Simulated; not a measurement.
**Short convergence ladders for AgAu₃ (I4/mmm, 4 atoms in the cell)**

```yaml
crystal:
  lattice:
    - [-2.04632, 2.04632, 4.14193]
    - [2.04632, -2.04632, 4.14193]
    - [2.04632, 2.04632, -4.14193]
  atoms:
    - { symbol: Ag, position: [0.00000, 0.00000, 0.00000] }
    - { symbol: Au, position: [0.75000, 0.25000, 0.50000] }
    - { symbol: Au, position: [0.25000, 0.75000, 0.50000] }
    - { symbol: Au, position: [0.50000, 0.50000, 0.00000] }
```

Base method: LDA (PW92), default PAW files made with PBE (plane waves).

Base settings: basis.ecutwfc = 420 eV; kpoints.mp_grid.grid = 11 11 11; hamiltonian.xc = lda; hamiltonian.pseudopotentials = {kind: paw} (the program's default PAW files); scf.occupations.method = fermi_dirac; scf.occupations.width = 0.1 eV.

Core times come from one kind of shared machine, to one figure; runs under 30 s give none.

**Zone-centre phonons against the cutoff**

In this ladder: phonons.method = dfpt.

The mesh stays at the base's, so the ladder's end is converged at best in this setting alone.

Frequencies are those of the unrelaxed cell, without the LO-TO term of polar crystals.

Only quantities that move along the ladder and can be compared are tabulated.

```csv
basis.ecutwfc,highest zone-centre frequency (cm⁻¹),lowest optical frequency (cm⁻¹),core time / last (rough)
210 eV,0.0,-36.5,0.3
295 eV,139.9,71.9,0.5
355 eV,138.5,69.8,0.7
420 eV,138.8,70.1,1
```

Coarsest basis.ecutwfc that holds the highest zone-centre frequency within 10 cm⁻¹ of the last step, with all finer ones: 295 eV; the step before is off by 140 cm⁻¹.

Coarsest basis.ecutwfc that holds the lowest optical frequency within 1 cm⁻¹ of the last step, with all finer ones: 355 eV; the step before is off by 1.8 cm⁻¹.

**Zone-centre phonons against the mesh**

In this ladder: phonons.method = dfpt.

Frequencies are those of the unrelaxed cell, without the LO-TO term of polar crystals.

Only quantities that move along the ladder and can be compared are tabulated.

```tsv
kpoints.mp_grid.grid	highest zone-centre frequency (cm⁻¹)	lowest optical frequency (cm⁻¹)	core time / last (rough)
3 3 3	136.2	65.8	–
5 5 5	138.7	61.1	0.2
7 7 7	139.4	68.9	0.5
9 9 9	138.8	70.6	1
```

Coarsest kpoints.mp_grid.grid that holds the highest zone-centre frequency within 2 cm⁻¹ of the last step, with all finer ones: 5 5 5, at about 0.2 of the last step's time; the step before is off by 2.7 cm⁻¹.

Coarsest kpoints.mp_grid.grid that holds the lowest optical frequency within 2 cm⁻¹: not settled: the last two steps still differ by 1.7 cm⁻¹, over half the tolerance, so the ladder does not show it.

On the base run: the starting cell comes from a database of computed structures (which also holds hypothetical and non-ambient phases and stackings), without a prior relaxation at this level. Its lattice was rescaled by up to half a per cent. In the base run, with a pressure of about -8 GPa the cell is away from its equilibrium volume at this level.

Keys are those of the program.
